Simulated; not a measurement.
For HfO₂ (Pca2₁, No. 29, 12 atoms in the cell; start mp-685097; a measured phase of this formula has another space group), LDA (PAW) gives:

| Item | Value |
|---|---|
| cohesive energy | 8.90 eV/atom |
| band gap | 4.33 eV |

Problem. What does r²SCAN+rVV10 (PAW) give for the same quantities?

Solution. 
- cohesive energy: 7.98 eV/atom (drops by 0.92 eV/atom)
- band gap: 4.94 eV (grows by 0.61 eV)

Changes are worked out from the printed values.

Unless a cell is named, each level is at its own relaxed cell (LDA 10.73, r²SCAN+rVV10 11.03 Å³/atom).

Levels without +SOC leave out spin–orbit coupling, which shifts energies and cells of such heavy elements.

Spin–orbit coupling is included only where a level's name says +SOC; with heavier elements it mostly lowers gaps and can invert bands. Density-functional gaps are differences of (generalised) Kohn–Sham levels.

Caveats: the relaxation could not lower the start's symmetry, so the cell can be a saddle point above a distorted one (LDA, r²SCAN+rVV10). The program's density-functional and Hartree–Fock values are scalar-relativistic unless marked +SOC, with PAW data made under PBE.

A start named mp-… is a Materials Project structure, which need not be a measured phase.
